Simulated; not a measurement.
**CuCl₂ (C2/m, No. 12)**

Computed with PBE-D3(BJ) (plane waves, PAW).

Run with plane-wave cutoff 500 eV, 14×14×8 k mesh (along the axes of the cell as run), Fermi–Dirac smearing 0.05 eV, spin-polarised start, scalar-relativistic PAW data made under PBE.

Cell (relaxed at this level):

```xyz
3
Lattice="3.4390 -1.6566 0.0172 3.4390 1.6566 0.0172 -3.2973 0.0000 5.7052" Properties=species:S:1:pos:R:3 pbc="T T T"
Cu     0.0000     0.0000     0.0000
Cl     4.2048     0.0000     1.3873
Cl    -0.6241     0.0000     4.3523
```

- band gap = 0.06 eV (under three smearing widths, so not firm)

Note: the magnetic order was assumed, not searched for or taken from measurement.

Static lattice: no zero-point or thermal effects.

The program is a code for electronic structure.
